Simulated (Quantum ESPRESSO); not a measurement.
**Quantum ESPRESSO run on a (111) slab of Zr (cut from a parent of space group no. 194; 10 atoms in the cell): self-consistent single point**

Method of the run: PBE, PseudoDojo stringent norm-conserving (PBE) pseudopotentials (plane waves; Quantum ESPRESSO).

The input file:

```fortran
&control
    calculation = 'scf'
    prefix = 'Zr'
    outdir = './out'
    pseudo_dir = './'
    tprnfor = .true.
    tstress = .true.
/
&system
    ibrav = 0
    celldm(1) = 10.80271388
    nat = 10
    ntyp = 1
    ecutwfc = 70
    occupations = 'smearing'
    smearing = 'mp'
    degauss = 0.0073499
/
&electrons
    conv_thr = 1.0d-9
    mixing_beta = 0.3
/
ATOMIC_SPECIES
Zr    91.2240  Zr.upf
ATOMIC_POSITIONS crystal
Zr    0.72392400    0.11451500    0.29489300
Zr    0.61826600    0.56986500    0.34047800
Zr    0.17927500    0.02521600    0.38605600
Zr    0.07361700    0.48056700    0.43163500
Zr    0.63462500    0.93591700    0.47721400
Zr    0.52896700    0.39126800    0.52279200
Zr    0.08997600    0.84661800    0.56837100
Zr    0.98431800    0.30196900    0.61395000
Zr    0.54532700    0.75732000    0.65952800
Zr    0.43966900    0.21267000    0.70510700
K_POINTS automatic
4 4 1  0 0 0
CELL_PARAMETERS alat
   1.00000000     0.00000000     0.00000000
  -0.49999983     0.96602111     0.00000000
   0.00000000     0.00000000     2.96600222
```

Log, with long lists cut:

```
     G-vector sticks info
     --------------------
     sticks:   dense  smooth     PW     G-vecs:    dense   smooth      PW
     Sum        2515    2515    679               285845   285845   40039

     bravais-lattice index     =            0
     lattice parameter (alat)  =      10.8027  a.u.
     unit-cell volume          =    3612.0746 (a.u.)^3
     number of atoms/cell      =           10
     number of atomic types    =            1
     number of electrons       =       120.00
     number of Kohn-Sham states=           72
     kinetic-energy cutoff     =      70.0000  Ry
     charge density cutoff     =     280.0000  Ry
     scf convergence threshold =      1.0E-09
     mixing beta               =       0.3000
     number of iterations used =            8  plain     mixing
     Exchange-correlation= PBE
                           (   1   4   3   4   0   0   0)

     crystal axes: (cart. coord. in units of alat)
               a(1) = (   1.000000   0.000000   0.000000 )
               a(2) = (  -0.500000   0.966021   0.000000 )
               a(3) = (   0.000000   0.000000   2.966002 )

     reciprocal axes: (cart. coord. in units 2 pi/alat)
               b(1) = (  1.000000  0.517587 -0.000000 )
               b(2) = (  0.000000  1.035174  0.000000 )
               b(3) = (  0.000000 -0.000000  0.337154 )

     ./Zr.upf
     Pseudo is Norm-conserving + core correction, Zval = 12.0
     Using radial grid of 1622 points,  6 beta functions with:

     atomic species   valence    mass     pseudopotential
     Zr               12.00    91.22400     Zr( 1.00)

     No symmetry found

   Cartesian axes

     site n.     atom                  positions (alat units)
         1        Zr     tau(   1) = (   0.6666665   0.1106239   0.8746533  )
         2        Zr     tau(   2) = (   0.3333336   0.5505016   1.0098585  )
         3        Zr     tau(   3) = (   0.1666670   0.0243592   1.1450430  )
         4        Zr     tau(   4) = (  -0.1666664   0.4642379   1.2802304  )
         5        Zr     tau(   5) = (   0.1666667   0.9041156   1.4154178  )
         6        Zr     tau(   6) = (   0.3333331   0.3779731   1.5506022  )
         7        Zr     tau(   7) = (  -0.3333329   0.8178509   1.6857896  )
         8        Zr     tau(   8) = (   0.8333336   0.2917084   1.8209771  )
         9        Zr     tau(   9) = (   0.1666671   0.7315871   1.9561615  )
        10        Zr     tau(  10) = (   0.3333340   0.2054437   2.0913489  )

     number of k points=    10  Methfessel-Paxton smearing, width (Ry)=  0.0073
                       cart. coord. in units 2pi/alat
        k(    1) = (   0.0000000   0.0000000   0.0000000), wk =   0.1250000
        k(    2) = (   0.0000000   0.2587935   0.0000000), wk =   0.2500000
        k(    3) = (   0.0000000  -0.5175870   0.0000000), wk =   0.1250000
        k(    4) = (   0.2500000   0.1293967   0.0000000), wk =   0.2500000
        k(    5) = (   0.2500000   0.3881902   0.0000000), wk =   0.2500000
        k(    6) = (  -0.5000000  -0.2587934   0.0000000), wk =   0.1250000
        k(    7) = (  -0.5000000   0.0000001   0.0000000), wk =   0.2500000
        k(    8) = (  -0.2500000   0.1293968   0.0000000), wk =   0.2500000
        k(    9) = (  -0.2500000   0.3881903   0.0000000), wk =   0.2500000
        k(   10) = (   0.5000000  -0.2587936   0.0000000), wk =   0.1250000

     Dense  grid:   285845 G-vectors     FFT dimensions: (  60,  64, 180)

     Initial potential from superposition of free atoms

     starting charge     119.9764, renormalised to     120.0000

     negative rho (up, down):  1.201E-05 0.000E+00

     Self-consistent Calculation

     iteration #  1     ecut=    70.00 Ry     beta= 0.30
     Davidson diagonalization with overlap
     ethr =  1.00E-02,  avg # of iterations =  2.2

     negative rho (up, down):  9.814E-07 0.000E+00

     total energy              =   -1009.05090883 Ry
     estimated scf accuracy    <       6.88210994 Ry

     iteration #  2     ecut=    70.00 Ry     beta= 0.30
     Davidson diagonalization with overlap
     ethr =  5.74E-03,  avg # of iterations =  5.8

     total energy              =   -1007.47056866 Ry
     estimated scf accuracy    <     103.30314173 Ry

     iteration #  3     ecut=    70.00 Ry     beta= 0.30
     Davidson diagonalization with overlap
     ethr =  5.74E-03,  avg # of iterations =  5.0

     total energy              =   -1011.76098533 Ry
     estimated scf accuracy    <       2.03323314 Ry

   [... 26 blocks of this kind left out ...]

     iteration # 30     ecut=    70.00 Ry     beta= 0.30
     Davidson diagonalization with overlap
     ethr =  9.40E-13,  avg # of iterations =  1.9

     total energy              =   -1011.85227418 Ry
     estimated scf accuracy    <          1.7E-09 Ry

     iteration # 31     ecut=    70.00 Ry     beta= 0.30
     Davidson diagonalization with overlap
     ethr =  9.40E-13,  avg # of iterations =  1.0

     End of self-consistent calculation

          k = 0.0000 0.0000 0.0000 ( 35769 PWs)   bands (ev):

   -44.9984 -44.9982 -44.7291 -44.7274 -44.5003 -44.4832 -44.4055 -44.3791
   -44.3450 -44.3294 -23.1465 -23.1458 -23.0687 -23.0616 -23.0311 -23.0169
   -22.9131 -22.8978 -22.8513 -22.8432 -22.7454 -22.7207 -22.6709 -22.6086
   -22.5783 -22.5677 -22.5390 -22.5119 -22.4023 -22.3741 -22.3661 -22.3032
   -22.2990 -22.2722 -22.2720 -22.2577 -22.2329 -22.2195 -22.1335 -22.1193
    -0.4651   0.8777   2.0933   2.1417   2.2801   2.3674   3.0139   3.1009
     3.1396   3.1626   3.3579   3.4299   3.6422   3.6810   3.7398   3.8714
     4.1103   4.1192   4.2817   4.4374   4.4828   4.6534   4.7088   5.0101
     5.0825   5.0833   5.2019   5.3402   5.4566   5.5871   5.5967   5.6913

          k = 0.0000 0.2588 0.0000 ( 35750 PWs)   bands (ev):

   -44.9976 -44.9975 -44.7289 -44.7274 -44.4962 -44.4838 -44.4049 -44.3815
   -44.3441 -44.3340 -23.1538 -23.1508 -23.0550 -23.0490 -22.9898 -22.9785
   -22.9056 -22.8852 -22.8248 -22.8053 -22.7233 -22.6783 -22.6575 -22.6529
   -22.6082 -22.5516 -22.5327 -22.4892 -22.4496 -22.3999 -22.3905 -22.3520
   -22.3278 -22.2935 -22.2703 -22.2447 -22.2287 -22.2029 -22.1924 -22.1465
    -0.0539   1.2272   1.9240   2.0926   2.4579   2.6846   2.7463   2.8985
     3.1377   3.2473   3.3738   3.4033   3.4291   3.6468   3.8242   3.8922
     3.9914   4.1473   4.2363   4.3377   4.5005   4.5600   4.7485   4.8006
     4.9317   5.0164   5.1132   5.1590   5.2638   5.3374   5.3722   5.4515

   [... 8 blocks of this kind left out ...]

     the Fermi energy is     4.3904 ev

!    total energy              =   -1011.85227418 Ry
     estimated scf accuracy    <          8.3E-10 Ry
     smearing contrib. (-TS)   =       0.00061906 Ry
     internal energy E=F+TS    =   -1011.85289323 Ry

     The total energy is F=E-TS. E is the sum of the following terms:
     one-electron contribution =   -2732.86419202 Ry
     hartree contribution      =    1370.27924355 Ry
     xc contribution           =    -199.04412296 Ry
     ewald contribution        =     549.77617820 Ry

     convergence has been achieved in  31 iterations

     Forces acting on atoms (cartesian axes, Ry/au):

     atom    1 type  1   force =     0.01828502    0.00929173    0.05253487
     atom    2 type  1   force =    -0.01723828   -0.01579691    0.02348571
     atom    3 type  1   force =    -0.01173403    0.00089567    0.00104372
     atom    4 type  1   force =     0.00436581    0.00116930   -0.00965237
     atom    5 type  1   force =     0.00672447    0.00065196   -0.01334592
     atom    6 type  1   force =    -0.00672467   -0.00064949    0.01334233
     atom    7 type  1   force =    -0.00436746   -0.00117106    0.00964735
     atom    8 type  1   force =     0.01173656   -0.00089769   -0.00104802
     atom    9 type  1   force =     0.01723884    0.01579906   -0.02348961
     atom   10 type  1   force =    -0.01828626   -0.00929257   -0.05251806

     Total force =     0.097520     Total SCF correction =     0.000084

          total   stress  (Ry/bohr**3)                   (kbar)     P=      -41.05
  -0.00032054   0.00001494  -0.00000196          -47.15        2.20       -0.29
   0.00001494  -0.00027363   0.00000740            2.20      -40.25        1.09
  -0.00000196   0.00000740  -0.00024298           -0.29        1.09      -35.74

   JOB DONE.
```

The run converged in 31 iterations.

The starting cell comes from a database of computed structures (which also holds hypothetical and non-ambient phases and stackings), without a prior relaxation at this level. The slab is cut from that crystal, and its faces are unrelaxed. Its lattice was rescaled in the plane by a random factor within 2.5 % of one. Forces in this geometry exceed 1 eV/Å.

Cost on one core of a shared machine: roughly 20 min.
